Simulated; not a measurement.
Starting structure for the (113) surface of silicon, 1 pair of surface atoms bonded, Ge on all atoms bonded under the surface atoms, no caps (bottom of the slab: built like the top, H on every dangling bond, free).

```xyz
40
Lattice="7.7357 0.0000 0.0000 1.9339 6.4141 0.0000 0.0000 0.0000 31.5000" Properties=species:S:1:pos:R:3 pbc="T T T"
Si     0.7795     0.0000     9.4800
Si     3.0883     0.0000     9.4800
Si     3.8679     2.3324     9.8923
Si     7.7357     2.3324     9.8923
Si     1.9339     2.9155    11.1293
Si     5.8018     2.9155    11.1293
Si     5.8018     5.2479    11.5416
Si     1.9339     5.2479    11.5416
Si     3.8679     5.8310    12.7785
Si     7.7357     5.8310    12.7785
Si     5.8018     1.7493    13.1909
Si     1.9339     1.7493    13.1909
Si     3.8679     2.3324    14.4278
Si     7.7357     2.3324    14.4278
Si     7.7357     4.6648    14.8401
Si     3.8679     4.6648    14.8401
Si     5.8018     5.2479    16.0771
Si     1.9339     5.2479    16.0771
Si     7.7357     1.1662    16.4894
Si     3.8679     1.1662    16.4894
Si     5.8018     1.7493    17.7263
Si     1.9339     1.7493    17.7263
Si     1.9339     4.0817    18.1387
Si     5.8018     4.0817    18.1387
Si     7.7357     4.6648    19.3756
Si     3.8679     4.6648    19.3756
Si     1.9339     0.5831    19.7879
Si     5.8018     0.5831    19.7879
Ge     7.7357     1.1662    21.0249
Ge     3.8679     1.1662    21.0249
Ge     3.8679     3.4986    21.4372
Ge     7.7357     3.4986    21.4372
Si     1.9339     4.0817    22.6741
Si     5.8018     4.0817    22.6741
Si     3.0883     0.0000    23.3865
Si     0.7795     0.0000    22.7865
H      2.2960     6.0285     8.1135
H      5.4398     6.0285     8.1135
H      3.8679     3.0611     8.6041
H      7.7357     3.0611     8.6041
```

Computed with PBE (plane waves to 420 eV, PAW).

Model: 40-atom slab, 15.3 Å thick at the start with caps and adatoms, 4x5x1 mesh, Fermi-Dirac 0.025 eV, dipole correction, 4 atoms held, the rest relaxed; no symmetry held; no spin, no spin-orbit, no U. Held atoms (counted from 1): 17, 18, 19, 20.

Which atoms move most when this structure relaxes, how far, and what energy is gained?

the energy falls by 2.22 eV. In PBE it lies 0.53 eV a 1x1 cell over the lowest computed structure of the same composition (1 pair of surface atoms bonded, Ge on all surface atoms, no caps). Moves over a fifth of the largest (Å, atoms counted from 1):

```
atom     Δx     Δy     Δz
----  -----  -----  -----
Si34  -0.04   0.51  -0.33
Si33   0.13  -0.18   0.51
Si36   0.18  -0.43  -0.15
H37   -0.20  -0.16   0.25
Ge32   0.16   0.19   0.21
H38    0.13  -0.17   0.20
Si35   0.09   0.17  -0.07
Si1   -0.07   0.06   0.15
Ge30  -0.06  -0.15   0.04
Si2    0.04   0.03   0.13
Ge29   0.00   0.05   0.12
```

Path of the relaxation:

```tsv
step	E − E_final (eV)	largest force component (eV/Å)
1	2.215	2.531
2	0.821	1.090
3	0.390	0.565
4	0.123	0.498
5	0.022	0.116
6	0.005	0.059
7	0.001	0.028
8	0.000	0.006
```
